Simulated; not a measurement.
**LiF, response to strain**

The parent structure is LiF in the rock salt structure (space group Fm-3m, No. 225).

```
LiF
1.0
    0.00000     2.03401     2.03401
    2.03401     0.00000     2.03401
    2.03401     2.03401     0.00000
Li F
1 1
Cartesian
  0.00000   0.00000   0.00000
  2.03401   2.03401   2.03401
```

Cartesian axes are those of the cell as printed.

Strains are applied to the cell and any free atomic positions relax; under biaxial strain the out-of-plane vector relaxes too.

Calculations: plane-wave PAW DFT at the PBE level (unnamed code 420 eV), no spin-orbit coupling.

```json
[
 {"biaxial strain, plane normal [001], relaxed out of plane (%)": "-3", "band gap (eV)": "9.03"},
 {"biaxial strain, plane normal [001], relaxed out of plane (%)": "-2.5", "band gap (eV)": "9.00"},
 {"biaxial strain, plane normal [001], relaxed out of plane (%)": "-2", "band gap (eV)": "8.97"},
 {"biaxial strain, plane normal [001], relaxed out of plane (%)": "-1.5", "band gap (eV)": "8.93"},
 {"biaxial strain, plane normal [001], relaxed out of plane (%)": "-1", "band gap (eV)": "8.90"},
 {"biaxial strain, plane normal [001], relaxed out of plane (%)": "-0.5", "band gap (eV)": "?"},
 {"biaxial strain, plane normal [001], relaxed out of plane (%)": "0", "band gap (eV)": "8.83"}
]
```

Problem. Fit E_g = E₀ + Dε (ε in %) to the rows shown and predict the withheld row.

Solution. Least squares on the printed values gives E₀ = 8.83 eV, D = -67.1 meV per % of strain (largest residual 0.00 eV); this predicts 8.87 eV, and the run gives 8.86 eV, in agreement.

No phonon test of stability was made.
